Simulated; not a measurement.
For CaO (Fm-3m, No. 225, 8 atoms in the cell; start mp-1079707), PBE-D3(BJ) (plane waves, PAW) gives:

| Item | Result |
|---|---|
| lattice parameter a | 4.783 Å |
| cohesive energy | 5.73 eV/atom |

Task: What does r²SCAN (PAW) give for the same quantities?

Result: 
- lattice constant a: 4.795 Å (grows by 0.3 %)
- cohesive energy: 5.68 eV/atom (falls by 0.05 eV/atom)

Changes are worked out from the printed values.

Unless a cell is named, each level is at its own relaxed cell (PBE-D3(BJ) 13.68, r²SCAN 13.78 Å³/atom).

Caveats: the start is a much more open structure (23.26 Å³/atom), which collapsed into rocksalt, the stable phase of CaO, at both levels; the values are those of rocksalt. The program's density-functional and Hartree–Fock values are scalar-relativistic unless marked +SOC, with PAW data made under PBE.

The start mp-1079707 is a Materials Project structure.
